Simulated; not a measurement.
Base system: SnSe$_{2}$ in the CdI2 type structure (space group P-3m1, No. 164; a = 3.7936 Å, c = 5.7438 Å; layered, stacked along the Cartesian z axis). Axes: x lies along a and z along c of the hexagonal cell.

Level of theory: Kohn–Sham DFT with the PBEsol-D3(BJ) functional, run with PAW and 420 eV plane waves, no spin-orbit coupling.

Base values:

The band gap comes out as zero and the pressure comes out as 0.0 GPa.

Now apply this change: uniaxial strain ε_xx = +3.00 %, all other strain components held at zero; the atoms relax in the strained cell.

### Question
Predict the new largest internal atomic displacement, energy relative to the base, band gap and pressure.

### Answer
The largest internal atomic displacement comes out as 0.016 Å; the energy rises by 6.9 meV/atom; the band gap remains zero; the pressure (mean of the normal stresses, compression positive) goes from zero to -1.6 GPa.

A case with no gap was solved on a k-mesh chosen for an insulator, which is coarse for it. Whether these cells are dynamically stable was not tested. The final runs are not spin-polarised. Gaps under 0.05 eV, about the width of the smearing, are given as zero. The zero or small gap of SnSe2 can change with the level of theory.
